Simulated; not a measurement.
Start of a relaxation of rock salt AgCl, (001) cell, strained to KF (held in plane at the lattice of KF):

```yaml
crystal:
  lattice:
    - [3.83252, 0.00000, 0.00000]
    - [0.00000, 3.83252, 0.00000]
    - [0.00000, 0.00000, 5.74300]
  atoms:
    - { symbol: Ag, position: [0.00000, 0.00000, 0.00000] }
    - { symbol: Cl, position: [0.50000, 0.50000, 0.00000] }
    - { symbol: Ag, position: [0.50000, 0.50000, 0.50000] }
    - { symbol: Cl, position: [0.00000, 0.00000, 0.50000] }
```

The numbers are results of PBE (plane waves to 420 eV, PAW), not measurements. No spin–orbit coupling. Its k-point mesh 8×8×6, Fermi–Dirac width 0.01 eV.

Held fixed: cell quantities a, b, angles; free forces relaxed under 0.01 eV/Å.

Q: What does it relax into, and how much energy is released?

A: The energy falls by 0.010 eV, and the end has space group I4/mmm, which the start had and the run cannot lower.

```yaml
crystal:
  lattice:
    - [3.83252, 0.00000, 0.00000]
    - [0.00000, 3.83252, 0.00000]
    - [0.00000, 0.00000, 5.92489]
  atoms:
    - { symbol: Ag, position: [0.00000, 0.00000, 0.00000] }
    - { symbol: Cl, position: [0.50000, 0.50000, 0.00000] }
    - { symbol: Ag, position: [0.50000, 0.50000, 0.50000] }
    - { symbol: Cl, position: [0.00000, 0.00000, 0.50000] }
```
